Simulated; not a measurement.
A periodic model of amorphous carbon (C138):

```xyz
138
Lattice="10.4590 0.1971 0.1975 0.1971 11.0759 0.0722 0.1975 0.0722 10.6242" Properties=species:S:1:pos:R:3 pbc="T T T"
C      3.1213     1.6195     8.3662
C      0.8078     0.5182     9.7720
C      1.6690     5.0840    10.5074
C      7.3161     5.5593     1.9821
C      1.5687     4.8083     3.7242
C      3.2288     3.0693     1.3173
C      1.9972     9.4538     1.7779
C      8.2347     6.5910     4.5353
C      5.4711     6.6760     9.1193
C      3.1276     1.3156     3.9537
C      5.3789     8.6802     0.6832
C      3.0431    11.0220     3.2791
C      1.4355     5.1164     7.4418
C      3.0158     1.6458     9.9457
C     10.4430    10.7503     2.9274
C      3.9222     3.9519     2.5091
C      7.9673     7.2038     9.1294
C      8.2084     7.6469     1.2016
C      6.9180     6.3808     4.9543
C      9.2880     7.9527     6.6560
C      8.7505     2.4650     6.4552
C      0.8120     2.5656     3.8642
C      3.1182     3.0444     7.6029
C     10.4005     3.9285     9.4786
C      2.0393     8.6425     7.4132
C      2.2574     2.3021     1.9113
C      6.6694    11.2557     9.7090
C      6.2187     4.6802     2.2020
C      9.6467     4.9292     0.9441
C      0.6219     4.8354     1.0796
C      4.3681     9.4759     1.2307
C      8.2430     2.0802     1.3639
C      7.0626     9.8931     9.3278
C      8.8915     7.7109    10.4500
C      7.7733    10.8700     3.4114
C      1.2900     9.4913     8.3058
C      9.2714     2.1412     7.8586
C      9.9120     0.8209    10.5605
C      8.0756     4.6577     9.8641
C      6.8320     9.9155     3.9607
C      1.4815     1.1187     1.3827
C      9.7572     5.5317     3.0594
C      5.6403    10.5334     4.3326
C      9.1923    10.0503     5.1741
C      4.7911     8.1603     5.0602
C      1.6744     8.5012     0.6625
C      8.8122     5.2706     2.0806
C      6.0858     5.3066     8.8179
C      5.6711     7.3519     1.3757
C      2.5710    10.9540     1.8132
C     10.4010     7.0813     6.5541
C      2.9216     8.7718     6.3381
C      5.5468     0.7821     3.7357
C      6.4953     5.2357     5.7230
C      4.5680     1.0637     8.2670
C      0.3443     6.3952     5.0322
C      7.6091     5.6456     9.0294
C      2.2817     0.5123     7.7186
C      9.4387     4.5713    10.3474
C     10.2205     8.2323    10.2781
C      7.4146     1.0542    10.1360
C      8.9209     8.1228     2.4101
C      2.8043     0.2483     6.3068
C      2.4181     7.2644     0.8409
C      6.5201     7.5909     9.4237
C      9.2299    10.8626     3.8491
C      5.3675     1.3266     7.1925
C      7.2530     2.8446     6.4229
C      4.5905     6.5410     1.8865
C      9.5600     5.8706     4.5025
C      4.9273     2.9096     2.9369
C      4.5497     1.7068     3.5366
C      0.7082     8.3489     8.9637
C      5.1898     5.0924     6.2966
C      3.5580     9.7870     3.5535
C      5.2104     4.6335     7.6530
C      9.3843     1.1552     4.3359
C      7.2364     2.2048     2.4680
C      8.8677     3.8816     5.8439
C      2.2100     2.4824     3.3638
C      1.3148     4.2030     9.3740
C      6.2284     2.0067     6.6428
C      3.3867     8.8616     2.3040
C      9.9200     3.0211     8.6041
C      3.7019     2.9118    10.5395
C      1.6437     7.3961     8.1895
C      6.2342     3.2542     2.5427
C      7.3106     2.2616     0.1688
C      3.0339     6.2910     5.3442
C      8.4760     8.2595     7.9142
C      0.6651     9.4119     2.5105
C      3.8370     5.1767     5.5742
C      3.3409     7.3511     1.8856
C      3.0113     1.4190     5.5137
C      0.8908     6.3536     7.3802
C      9.0082     1.2274     5.6799
C      0.0801     0.8787     2.1057
C      3.7946    10.7521     0.9187
C      8.3983     7.9789     3.9826
C      2.4152     6.2755    10.4242
C      3.4286    10.0318     5.9080
C      4.3065     3.7481     8.2348
C      0.6825     5.0930     2.4514
C      6.9931     6.8551     1.5010
C      8.8037     0.6933     9.7852
C      1.9930     4.0712     8.0361
C      7.0309     8.5487     4.1620
C      9.7937     4.5036     5.0874
C      7.4503     4.1778     6.0290
C      9.4345     1.3548     1.2559
C      1.6474     6.0083     4.7013
C      7.0629     3.6482    10.2510
C      2.8017     6.8471     9.0928
C      4.4682     9.6823     4.7828
C     10.1835     8.6165     2.1300
C      0.2383     8.2923     0.6183
C      3.1459     2.7802     6.0304
C      4.0240     0.5681    10.4068
C      1.5001    10.9354     8.5535
C      5.0443     0.5113     9.4395
C      5.8571     4.1721     9.8297
C      9.0313    11.0060     6.2367
C     10.3457     1.7981     3.6263
C      4.5562     3.5668     9.6504
C      6.1047     7.6440     4.7088
C      6.8646     0.9985     3.1544
C      8.8920     0.7789     8.3368
C      0.5632     3.7951     4.3787
C      4.8485     5.1740     2.1879
C      8.0554     9.5850     8.2520
C      6.3371     8.8754    10.0186
C      8.7012    10.7902     7.6230
C      9.0676     8.6995     5.2717
C      4.1227     6.8924     9.0024
C      3.5889     7.6496     5.6233
C      1.7086     1.2292    10.5031
C      3.3310     3.8648     5.1497
C      2.8255     3.8729     3.6673
```

Level of theory: PBE, scalar-relativistic without spin-orbit coupling (plane waves to 420 eV, PAW). In the spin-polarised cell the level spacing at the Fermi energy can part levels of unlike spin.

Preparation: random packing, an ab initio melt and quench, and a relaxation. The hot cell started wider than the set density and was brought back towards it in steps. It is a model cell: composition and starting density were chosen by hand, and all elements were melted together. No dispersion term was used. Its density started from a set value of 2.24 and ended at 2.24 g/cm³. Cooling (nominally 770 K/ps over its main leg) ran many orders faster than in experiment, which tends to leave more defects and strain. One small periodic cell is one sample of the glass; other quenches scatter about these values. The volume was held where the preparation left it and the shape relaxed, at a PBE pressure of -4.7 GPa (tension). Stress components on the final sampling reach 4.8 GPa. On a 2×2×2 Γ-centred mesh force components of up to 0.16 eV/Å stay, since the relaxation ran on one k-point at (1/4, 1/4, 1/4).

Cut-offs for bonds: C-C 1.80 Å.

Q: Give the coordination numbers, mean bond lengths and angles.

A: 
```json
{
  "Mean coordination of C": "3.12 (5 with 2, 112 with 3, 21 with 4)",
  "Mean C-C bond": "1.475 Å (spread 0.078 Å, 215 counted)",
  "Bond angle at C": "mean 117.1°, spread 11.7°"
}
```
